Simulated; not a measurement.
Start from PbS in the rock salt structure (space group Fm-3m, No. 225; a = 5.903 Å). Axes: x, y, z lie along the cube axes.

Calculations: PBEsol/PAW, without spin-orbit coupling.

Before the change:

| Quantity | Result |
|---|---|
| Pressure | 0.00 GPa |
| Electron mass | 0.070 mₑ along k, 0.15 mₑ across (at L) |

Modification: tensile biaxial strain of 0.50 % in the plane normal to [001], as in epitaxy on a mismatched substrate; the out-of-plane cell vector and the atoms relax.

Q: What happens to the pressure?

A: The pressure (mean of the normal stresses, compression positive) goes from zero to -0.52 GPa.

Q: What happens to the electron mass?

A: The electron mass changes from 0.070 mₑ along k, 0.15 mₑ across (at L) to 0.081 mₑ along k, 0.15 mₑ across (at L).

With Pb present, leaving out spin-orbit coupling can change the band edges. The levels and masses belong to the bands next to the band gap. Effective masses come from finite differences of ±0.01 Å⁻¹. Along k means along the line from Γ to the band edge. Stability against distortions was not tested.
